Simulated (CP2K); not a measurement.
# Sensitivity of a calculation on TiPd (Pm-3m, 2 atoms in the cell) to its settings

```
CELL_PARAMETERS angstrom
      3.14089     0.00000     0.00000
      0.00000     3.14089     0.00000
      0.00000     0.00000     3.14089
ATOMIC_POSITIONS crystal
  Ti 0.50000 0.50000 0.50000
  Pd 0.00000 0.00000 0.00000
```

Base run A: CP2K 2026.2 with PBEsol, GPW, DZVP-MOLOPT-SR-GTH basis, GTH-PBE potentials (GTH_POTENTIALS), self-consistent single point.

Its settings: CUTOFF = 600 Ry; REL_CUTOFF = 40 Ry; SMEAR/METHOD = MARZARI_VANDERBILT; SIGMA = 0.1 eV; KPOINTS/SCHEME = MONKHORST-PACK 7 7 7; XC_FUNCTIONAL = PBE:PBESOL; Ti/BASIS_SET = DZVP-MOLOPT-SR-GTH-q12; Ti/POTENTIAL = GTH-PBE-q12; Pd/BASIS_SET = DZVP-MOLOPT-SR-GTH-q18; Pd/POTENTIAL = GTH-PBE-q18; METHOD = GPW; EPS_DEFAULT = 1e-10; NGRIDS = 5; SCF_GUESS = ATOMIC; EPS_SCF = 1e-06; MAX_SCF = 100; ADDED_MOS = 6; MIXING/METHOD = BROYDEN_MIXING; MIXING/ALPHA = 0.2; MIXING/NBUFFER = 12.

The starting cell comes from a database of published, mostly measured structures (it also holds non-ambient and calculated ones), without a prior relaxation at this level. Its lattice was rescaled by a random factor within 2.5 % of one. Spin polarisation is off. Values carry the incompleteness of an atom-centred basis. In all runs but E, the potentials were made for another functional than the one used.

ΔF is the free energy per atom less that of run A. A dash stands where there is no value to compare (another energy zero or no entropy term, no result, no spin, no clean gap, or a mesh too coarse for one). Absolute energies have different zeros for different potentials, functionals, Hubbard and dispersion terms and are not compared across them.

Runs:
- B: PAIR_POTENTIAL/TYPE: default → DFTD3(BJ); REFERENCE_FUNCTIONAL: default → PBEsol; R_CUTOFF: default → 15 angstrom; CALCULATE_C9_TERM: default → T [PBEsol-D3(BJ)+ATM]
- C: EPS_SCF: 1e-06 → 0.1
- D: CUTOFF: 600 Ry → 480 Ry
- E: XC_FUNCTIONAL: PBE:PBESOL → PADE; Ti/POTENTIAL: GTH-PBE-q12 → GTH-PADE-q12; Pd/POTENTIAL: GTH-PBE-q18 → GTH-PADE-q18 [LDA (Pade form)]
- F: CUTOFF: 600 Ry → 800 Ry; XC_FUNCTIONAL: PBE:PBESOL → MGGA_X_SCAN + MGGA_C_SCAN [SCAN]
- G: SIGMA: 0.1 eV → 0.025 eV
- H: 1 x 1 x 2 supercell, mesh divided and rounded up; ADDED_MOS: 6 → 11; KPOINTS/SCHEME: MONKHORST-PACK 7 7 7 → MACDONALD 7 7 4 0 0 0.125 (the same crystal on a different k-mesh, so its shift from A shows the mesh error, not an effect of cell size)
- I: Ti/BASIS_SET: DZVP-MOLOPT-SR-GTH-q12 → DZVP-MOLOPT-PBE-GTH-q12; Pd/BASIS_SET: DZVP-MOLOPT-SR-GTH-q18 → DZVP-MOLOPT-PBE-GTH-q18; GTH-PBE potentials taken from another file: GTH_POTENTIALS → POTENTIAL_UZH
- J: REL_CUTOFF: 40 Ry → 20 Ry
- K: MIXING/METHOD: BROYDEN_MIXING → DIRECT_P_MIXING; MIXING/NBUFFER: 12 → default; MIXING/BETA: 1 1/bohr → default

| run | ΔF (meV/atom) | pressure (GPa) | k-points | valence electrons |
|---|---|---|---|---|
| A | 0.00 | -0.62 | 172 | 30 |
| B | – | -6.11 | 172 | 30 |
| C | 367.6 | 8.71 | 172 | 30 |
| D | 0.19 | -0.64 | 172 | 30 |
| E | – | -9.14 | 172 | 30 |
| F | – | -0.09 | 172 | 30 |
| G | 1.29 | -0.74 | 172 | 30 |
| H | 4.7 | -0.56 | 99 | 60 |
| I | – | -0.89 | 172 | 30 |
| J | -168.8 | 7.46 | 172 | 30 |
| K | 0.00 | -0.62 | 172 | 30 |

Run G against A: The free energy goes up by 1.3 meV/atom and the pressure goes from -0.62 to -0.74 GPa. The change of k-mesh in run H shifts the free energy by more than this, so the mesh is too coarse to give the effect of smearing alone.

Run E against A: The pressure goes from -0.62 to -9.14 GPa.

Run C against A: The free energy rises by 368 meV/atom and the pressure goes from -0.62 to 8.71 GPa.
